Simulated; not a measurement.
The parent structure is ZnS in the wurtzite structure (space group P6_3mc, No. 186; a = 3.7823 Å, c = 6.2079 Å). Axes: x lies along a and z along c of the hexagonal cell.

Computed with plane-wave PAW DFT at the PBEsol level (unnamed code 420 eV), without spin-orbit coupling, earlier PAW set.

For the base:

| Quantity | Value |
|---|---|
| Band gap | 2.15 eV |

Perturbation: a free-standing slab of 3 layers (12 atoms, 4 a layer, in two atomic planes) is cut normal to the y axis, with 15 Å of vacuum and the in-plane cell held at bulk.

### Question
Once the atoms are relaxed, estimate the effect on the band gap and change of the spacing d23 (between the second and third atomic planes from the surface) from its bulk value of 2.184 Å.

### Answer
The band gap increases by 0.12 eV to 2.27 eV; the change of the spacing d23 from its bulk value of 2.184 Å is +2.6 %.

Stability against distortions was not tested.
